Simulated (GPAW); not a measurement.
```yaml
crystal:
  lattice:
    - [0.00000, 4.41229, 4.41229]
    - [4.41229, 0.00000, 4.41229]
    - [4.41229, 4.41229, 0.00000]
  atoms:
    - { symbol: K, position: [0.75000, 0.75000, 0.75000] }
    - { symbol: K, position: [0.25000, 0.25000, 0.25000] }
    - { symbol: Rh, position: [0.00000, 0.00000, 0.00000] }
    - { symbol: Au, position: [0.50000, 0.50000, 0.50000] }
    - { symbol: F, position: [0.76927, 0.23073, 0.23073] }
    - { symbol: F, position: [0.23073, 0.76927, 0.76927] }
    - { symbol: F, position: [0.23073, 0.76927, 0.23073] }
    - { symbol: F, position: [0.76927, 0.23073, 0.76927] }
    - { symbol: F, position: [0.23073, 0.23073, 0.76927] }
    - { symbol: F, position: [0.76927, 0.76927, 0.23073] }
```

Computed with PBEsol, GPAW PAW datasets PBEsol (made by gpaw-setup) (plane waves; GPAW 25.7.0).

The set-up and first iterations of a GPAW log for K2RhAuF6 (Fm-3m, 10 atoms in the cell):

```
Input parameters:
  convergence: {bands: -4,
                forces: 0.001}
  kpts: [3 3 3]
  maxiter: 120
  mode: {ecut: 720,
         name: pw}
  nbands: -6
  occupations: {name: methfessel-paxton,
                order: 0,
                width: 0.02}
  symmetry: {symmorphic: False,
             tolerance: 0.0005}
  xc: PBEsol

species:
  K:
    name: Potassium
    Z: 19.0
    valence: 9
    core: 10
    charge: 0.0
    file: K.PBEsol.gz

    # Using partial waves for K as LCAO basis

  Rh:
    name: Rhodium
    Z: 45.0
    valence: 15
    core: 30
    charge: 0.0
    file: Rh.PBEsol.gz

    # Using partial waves for Rh as LCAO basis

  Au:
    name: Gold
    Z: 79.0
    valence: 11
    core: 68
    charge: 0.0
    file: Au.PBEsol.gz

    # Using partial waves for Au as LCAO basis

  F:
    name: Fluorine
    Z: 9.0
    valence: 7
    core: 2
    charge: 0.0
    file: F.PBEsol.gz

    # Using partial waves for F as LCAO basis

   [... lines left out ...]
Number of atomic orbitals: 55
Number of bands in calculation: 49
Number of valence electrons: 86
Bands to converge: 45

Density initialized from atomic densities
  49 bands from LCAO basis set

Atomic positions and initial magnetic moments

Positions:
   0 K      6.618435    6.618435    6.618435    ( 0.0000,  0.0000,  0.0000)
   1 K      2.206145    2.206145    2.206145    ( 0.0000,  0.0000,  0.0000)
   2 Rh     0.000000    0.000000    0.000000    ( 0.0000,  0.0000,  0.0000)
   3 Au     4.412290    4.412290    4.412290    ( 0.0000,  0.0000,  0.0000)
   4 F      2.036095    4.412290    4.412290    ( 0.0000,  0.0000,  0.0000)
   5 F      6.788485    4.412290    4.412290    ( 0.0000,  0.0000,  0.0000)
   6 F      4.412290    2.036095    4.412290    ( 0.0000,  0.0000,  0.0000)
   7 F      4.412290    6.788485    4.412290    ( 0.0000,  0.0000,  0.0000)
   8 F      4.412290    4.412290    2.036095    ( 0.0000,  0.0000,  0.0000)
   9 F      4.412290    4.412290    6.788485    ( 0.0000,  0.0000,  0.0000)

Unit cell:
           periodic     x           y           z      points  spacing
  1. axis:    yes    0.000000    4.412290    4.412290    40     0.1274
  2. axis:    yes    4.412290    0.000000    4.412290    40     0.1274
  3. axis:    yes    4.412290    4.412290    0.000000    40     0.1274

  Lengths:   6.239920   6.239920   6.239920
  Angles:   60.000000  60.000000  60.000000

Effective grid spacing dv^(1/3) = 0.1390
     iter     time        total  log10-change:
                         energy   eigst   dens  force
iter:   1 --:--:--   -47.413437   -0.23
iter:   2 --:--:--   -46.255230   -1.34  -1.30
iter:   3 --:--:--   -43.845055   -0.57  -1.35
iter:   4 --:--:--   -43.585732   -1.18  -1.50
iter:   5 --:--:--   -43.899930   -1.37  -1.60
iter:   6 --:--:--   -44.012111   -1.81  -1.86
iter:   7 --:--:--   -43.413411   -1.37  -1.99
iter:   8 --:--:--   -43.414180   -2.44  -2.51
iter:   9 --:--:--   -43.413520c  -3.51  -2.65
iter:  10 --:--:--   -43.411892c  -3.21  -2.70
iter:  11 --:--:--   -43.412381c  -3.73  -2.99
iter:  12 --:--:--   -43.411889c  -4.39  -3.14
iter:  13 --:--:--   -43.411301c  -4.43  -3.24
iter:  14 --:--:--   -43.411233c  -4.15  -3.38
iter:  15 --:--:--   -43.411059c  -4.56  -3.47
iter:  16 --:--:--   -43.411066c  -5.45  -3.92
iter:  17 --:--:--   -43.411062c  -6.26  -3.96
```

Q: Will this run converge, and how will it end?

A: The run converged in 26 iterations. Convergence of the loop says nothing yet on basis, mesh or lower states. It ends on: free energy E − TS (from the program's reference atoms) -43.4110 eV; top of the valence band (on the code's own zero) 2.36 eV; gap on the k-point mesh 0.76 eV; pressure -3.85 GPa; largest force (vector length) 0.167 eV/Å. The log goes on:

```
iter:  18 --:--:--   -43.411051c  -5.15  -4.00
iter:  19 --:--:--   -43.411042c  -6.04  -3.98
iter:  20 --:--:--   -43.411042c  -6.02  -4.25c
iter:  21 --:--:--   -43.411040c  -6.66  -4.48c
iter:  22 --:--:--   -43.411040c  -7.28  -4.78c
iter:  23 --:--:--   -43.411040c  -8.49c -4.79c
iter:  24 --:--:--   -43.411040c  -7.14  -4.83c
iter:  25 --:--:--   -43.411040c  -7.64c -4.91c -2.68
iter:  26 --:--:--   -43.411040c  -9.44c -5.18c -3.82c
Converged after 26 iterations.

Dipole moment: (0.000000, 0.000000, -0.000000) |e|*Ang

Energy contributions relative to reference atoms: (reference = -695482.247156)

Kinetic:        +31.149845
Potential:      -32.740867
External:        +0.000000
XC:             -41.021147
Entropy (-ST):   -0.000000
Local:           -0.798871
SIC:             +0.000000
--------------------------
Free energy:    -43.411040
Extrapolated:   -43.411040

Showing only first 2 kpts
 Kpt  Band  Eigenvalues  Occupancy
  0    41      2.35605    2.00000
  0    42      2.35605    2.00000
  0    43      3.68159    0.00000
  0    44      4.78968    0.00000

  1    41      2.26945    2.00000
  1    42      2.28941    2.00000
  1    43      3.38548    0.00000
  1    44      4.30358    0.00000

Fermi level: 2.95920

Gap: 0.761 eV
Transition (v -> c):
  (s=0, k=0, n=42, [0.00, 0.00, 0.00]) -> (s=0, k=2, n=43, [0.33, 0.33, 0.00])
Direct/indirect transitions are different
Direct gap: 0.771 eV
   [... lines left out ...]
  3 Au    0.00000    0.00000   -0.00000
  4 F    -0.16676    0.00000    0.00000
  5 F     0.16676   -0.00000   -0.00000
  6 F     0.00000   -0.16676   -0.00000
  7 F     0.00000    0.16676    0.00000
  8 F    -0.00000   -0.00000   -0.16676
  9 F     0.00000    0.00000    0.16676

Stress tensor:
     0.024019     0.000000     0.000000
     0.000000     0.024019    -0.000000
     0.000000    -0.000000     0.024019
Stress (GPa, Voigt): [ 3.8483  3.8483  3.8483 -0.      0.      0.    ]
```

For comparison: a first run was changed to give this one (ecut: 900 eV → 720 eV), and from it to this one the free energy goes up by 38.7 meV/atom, the largest force hardly changes (0.170 to 0.167 eV/Å) and the gap on the mesh moves little (0.763 to 0.761 eV).

The starting cell comes from a database of computed structures (which also holds hypothetical and non-ambient phases and stackings), without a prior relaxation at this level. Spin-orbit coupling is off.

The run was DFT PBEsol, plane waves, GPAW PAW datasets PBEsol (made by gpaw-setup). Main settings of its input:

- mode = pw
- ecut = 720 eV
- xc = PBEsol
- kpts = 3 3 3
- mesh shift (steps) = 0 0 0
- occupations.name = methfessel-paxton
- occupations.width = 0.02 eV
- occupations.order = 0
- nbands = -6
- convergence.forces = 0.001 eV/Å
- convergence.bands = -4
- symmetry.symmorphic = false
